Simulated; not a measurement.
**Mg2Sn: response to strain and stress**

The reference is Mg₂Sn (space group Fm-3m, No. 225).

```
Mg2Sn
1.0
    0.00000     3.40806     3.40806
    3.40806     0.00000     3.40806
    3.40806     3.40806     0.00000
Sn Mg
1 2
Cartesian
  0.00000   0.00000   0.00000
  1.70403   1.70403   1.70403
  5.11208   5.11208   5.11208
```

Cartesian axes are those of the cell as printed.

Strains are applied to the cell and any free atomic positions relax; under stress the whole cell relaxes.

The values are results of plane-wave PAW DFT at the PBE level (unnamed code 420 eV), scalar-relativistic without spin-orbit coupling, not measurements.

Candidates:
(a) uniaxial stress, 0.5 GPa tension along x
(b) isotropic strain +0.58 %
(c) uniaxial strain ε_xx = −2.52 %

Notes on the quantities. energy relative to the base: free energy F.

Task: Order them by energy relative to the base, highest first.

Result: (c) uniaxial strain ε_xx = −2.52 % (+3.8 meV/atom), (b) isotropic strain +0.58 % (+1.0 meV/atom), (a) uniaxial stress, 0.5 GPa tension along x (+0.4 meV/atom)

Beyond what the load breaks, stability against distortions was not tested.
